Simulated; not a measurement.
Start of a relaxation of fluorite-type CoSi2 (1 1 0) on zinc-blende BN (1 1 0) (film strained to the substrate, started from cuts of the bulks and a machine-learned relaxation; slabs B24N24 and Co6Si12, which can lie off the formulas), prepared with a machine-learned potential:

```yaml
crystal:
  lattice:
    - [5.12629, 0.00000, 0.05527]
    - [0.00000, 3.62484, -0.00572]
    - [2.64887, -0.34536, 29.64148]
  atoms:
    - { symbol: B, position: [0.09529, 0.03584, 0.09678] }
    - { symbol: B, position: [0.59547, 0.03577, 0.09681] }
    - { symbol: B, position: [0.36613, 0.57576, 0.06081] }
    - { symbol: B, position: [0.86619, 0.57655, 0.06094] }
    - { symbol: B, position: [0.54493, 0.04350, 0.18416] }
    - { symbol: B, position: [0.04491, 0.04354, 0.18414] }
    - { symbol: B, position: [0.81968, 0.54315, 0.14136] }
    - { symbol: B, position: [0.31961, 0.54316, 0.14136] }
    - { symbol: B, position: [0.99475, 0.05364, 0.27060] }
    - { symbol: B, position: [0.49480, 0.05363, 0.27061] }
    - { symbol: B, position: [0.26984, 0.54917, 0.22744] }
    - { symbol: B, position: [0.76984, 0.54921, 0.22746] }
    - { symbol: B, position: [0.44431, 0.06295, 0.35702] }
    - { symbol: B, position: [0.94418, 0.06291, 0.35700] }
    - { symbol: B, position: [0.71953, 0.55826, 0.31386] }
    - { symbol: B, position: [0.21958, 0.55823, 0.31381] }
    - { symbol: B, position: [0.89372, 0.07392, 0.44311] }
    - { symbol: B, position: [0.39310, 0.07395, 0.44317] }
    - { symbol: B, position: [0.16880, 0.56618, 0.40024] }
    - { symbol: B, position: [0.66864, 0.56694, 0.40034] }
    - { symbol: B, position: [0.34267, 0.11823, 0.52505] }
    - { symbol: B, position: [0.84688, 0.11846, 0.52488] }
    - { symbol: B, position: [0.61685, 0.57777, 0.48755] }
    - { symbol: B, position: [0.11705, 0.57695, 0.48743] }
    - { symbol: N, position: [0.61958, 0.76721, 0.05550] }
    - { symbol: N, position: [0.11952, 0.76744, 0.05527] }
    - { symbol: N, position: [0.34489, 0.28221, 0.09752] }
    - { symbol: N, position: [0.84501, 0.28225, 0.09751] }
    - { symbol: N, position: [0.06962, 0.79200, 0.14137] }
    - { symbol: N, position: [0.56964, 0.79186, 0.14141] }
    - { symbol: N, position: [0.79475, 0.29512, 0.18444] }
    - { symbol: N, position: [0.29476, 0.29511, 0.18443] }
    - { symbol: N, position: [0.51973, 0.79894, 0.22766] }
    - { symbol: N, position: [0.01973, 0.79894, 0.22764] }
    - { symbol: N, position: [0.24471, 0.30343, 0.27075] }
    - { symbol: N, position: [0.74468, 0.30348, 0.27079] }
    - { symbol: N, position: [0.96945, 0.80801, 0.31393] }
    - { symbol: N, position: [0.46957, 0.80805, 0.31394] }
    - { symbol: N, position: [0.69418, 0.31272, 0.35716] }
    - { symbol: N, position: [0.19427, 0.31253, 0.35701] }
    - { symbol: N, position: [0.41885, 0.81780, 0.40037] }
    - { symbol: N, position: [0.91860, 0.81773, 0.40034] }
    - { symbol: N, position: [0.14338, 0.32330, 0.44324] }
    - { symbol: N, position: [0.64299, 0.32313, 0.44381] }
    - { symbol: N, position: [0.86595, 0.82241, 0.48747] }
    - { symbol: N, position: [0.36784, 0.82261, 0.48755] }
    - { symbol: N, position: [0.59129, 0.31455, 0.53074] }
    - { symbol: N, position: [0.09235, 0.31613, 0.52885] }
    - { symbol: Co, position: [0.97710, 0.87757, 0.68327] }
    - { symbol: Co, position: [0.52134, 0.37041, 0.60893] }
    - { symbol: Co, position: [0.89536, 0.89640, 0.81695] }
    - { symbol: Co, position: [0.43825, 0.38574, 0.74533] }
    - { symbol: Co, position: [0.81599, 0.91588, 0.95109] }
    - { symbol: Co, position: [0.35731, 0.40561, 0.88000] }
    - { symbol: Si, position: [0.24472, 0.37664, 0.67709] }
    - { symbol: Si, position: [0.25348, 0.86879, 0.61408] }
    - { symbol: Si, position: [0.78212, 0.86890, 0.61456] }
    - { symbol: Si, position: [0.71550, 0.37666, 0.67738] }
    - { symbol: Si, position: [0.15693, 0.39537, 0.81451] }
    - { symbol: Si, position: [0.17755, 0.88637, 0.74897] }
    - { symbol: Si, position: [0.69576, 0.88679, 0.74879] }
    - { symbol: Si, position: [0.63644, 0.39590, 0.81461] }
    - { symbol: Si, position: [0.07855, 0.41410, 0.94985] }
    - { symbol: Si, position: [0.09054, 0.90637, 0.88569] }
    - { symbol: Si, position: [0.61776, 0.90619, 0.88556] }
    - { symbol: Si, position: [0.55357, 0.41342, 0.94971] }
```

Level of theory: PBE (plane waves to 420 eV, PAW). No spin–orbit coupling; the runs are not spin-polarised. Its k-point mesh 5×7×1, Fermi–Dirac width 0.05 eV.

Held fixed: cell quantities a, b, gamma; free forces relaxed under 0.04 eV/Å.

### Question
What does it relax into, and how much energy is released?

### Answer
The energy falls by 1.651 eV, and the end has space group P2_1.

```yaml
crystal:
  lattice:
    - [5.12485, -0.00014, 0.13365]
    - [-0.00046, 3.62479, 0.01897]
    - [3.12166, -0.14673, 27.75476]
  atoms:
    - { symbol: B, position: [0.15479, 0.11335, 0.08030] }
    - { symbol: B, position: [0.65456, 0.12337, 0.08061] }
    - { symbol: B, position: [0.43547, 0.63670, 0.03698] }
    - { symbol: B, position: [0.93902, 0.63671, 0.03699] }
    - { symbol: B, position: [0.58485, 0.11548, 0.17361] }
    - { symbol: B, position: [0.08486, 0.11536, 0.17360] }
    - { symbol: B, position: [0.86996, 0.61674, 0.12730] }
    - { symbol: B, position: [0.36918, 0.61675, 0.12729] }
    - { symbol: B, position: [0.01539, 0.11556, 0.26626] }
    - { symbol: B, position: [0.51540, 0.11559, 0.26626] }
    - { symbol: B, position: [0.30013, 0.61567, 0.21991] }
    - { symbol: B, position: [0.80015, 0.61567, 0.21991] }
    - { symbol: B, position: [0.44594, 0.11578, 0.35890] }
    - { symbol: B, position: [0.94595, 0.11578, 0.35891] }
    - { symbol: B, position: [0.73069, 0.61563, 0.31256] }
    - { symbol: B, position: [0.23069, 0.61560, 0.31255] }
    - { symbol: B, position: [0.87691, 0.11695, 0.45152] }
    - { symbol: B, position: [0.37612, 0.11694, 0.45152] }
    - { symbol: B, position: [0.16123, 0.61552, 0.40521] }
    - { symbol: B, position: [0.66123, 0.61565, 0.40521] }
    - { symbol: B, position: [0.30703, 0.13695, 0.54182] }
    - { symbol: B, position: [0.81057, 0.13702, 0.54183] }
    - { symbol: B, position: [0.59150, 0.62363, 0.49821] }
    - { symbol: B, position: [0.09129, 0.61361, 0.49851] }
    - { symbol: N, position: [0.68584, 0.85076, 0.03887] }
    - { symbol: N, position: [0.18817, 0.86124, 0.03575] }
    - { symbol: N, position: [0.40329, 0.36183, 0.08042] }
    - { symbol: N, position: [0.90611, 0.36181, 0.08042] }
    - { symbol: N, position: [0.11939, 0.86526, 0.12754] }
    - { symbol: N, position: [0.61952, 0.86626, 0.12736] }
    - { symbol: N, position: [0.83485, 0.36533, 0.17353] }
    - { symbol: N, position: [0.33497, 0.36534, 0.17352] }
    - { symbol: N, position: [0.55011, 0.86554, 0.21995] }
    - { symbol: N, position: [0.05009, 0.86560, 0.21998] }
    - { symbol: N, position: [0.26543, 0.36556, 0.26622] }
    - { symbol: N, position: [0.76541, 0.36555, 0.26623] }
    - { symbol: N, position: [0.98066, 0.86559, 0.31259] }
    - { symbol: N, position: [0.48067, 0.86559, 0.31259] }
    - { symbol: N, position: [0.69597, 0.36564, 0.35887] }
    - { symbol: N, position: [0.19600, 0.36571, 0.35884] }
    - { symbol: N, position: [0.41123, 0.86550, 0.40529] }
    - { symbol: N, position: [0.91111, 0.86550, 0.40529] }
    - { symbol: N, position: [0.12669, 0.36546, 0.45128] }
    - { symbol: N, position: [0.62656, 0.36647, 0.45146] }
    - { symbol: N, position: [0.84278, 0.86206, 0.49840] }
    - { symbol: N, position: [0.33996, 0.86205, 0.49839] }
    - { symbol: N, position: [0.56020, 0.35104, 0.53995] }
    - { symbol: N, position: [0.05790, 0.36149, 0.54306] }
    - { symbol: Co, position: [0.95364, 0.73127, 0.68201] }
    - { symbol: Co, position: [0.51003, 0.24009, 0.60684] }
    - { symbol: Co, position: [0.84577, 0.73433, 0.82573] }
    - { symbol: Co, position: [0.40028, 0.23440, 0.75310] }
    - { symbol: Co, position: [0.73602, 0.73999, 0.97198] }
    - { symbol: Co, position: [0.29241, 0.23119, 0.89681] }
    - { symbol: Si, position: [0.21595, 0.23233, 0.68310] }
    - { symbol: Si, position: [0.24459, 0.74094, 0.61440] }
    - { symbol: Si, position: [0.76405, 0.74103, 0.61442] }
    - { symbol: Si, position: [0.68970, 0.23231, 0.68311] }
    - { symbol: Si, position: [0.10841, 0.23483, 0.82425] }
    - { symbol: Si, position: [0.13764, 0.73489, 0.75458] }
    - { symbol: Si, position: [0.66070, 0.73492, 0.75458] }
    - { symbol: Si, position: [0.58534, 0.23485, 0.82426] }
    - { symbol: Si, position: [0.00150, 0.24087, 0.96441] }
    - { symbol: Si, position: [0.03013, 0.73224, 0.89572] }
    - { symbol: Si, position: [0.55640, 0.73222, 0.89572] }
    - { symbol: Si, position: [0.48201, 0.24087, 0.96440] }
```
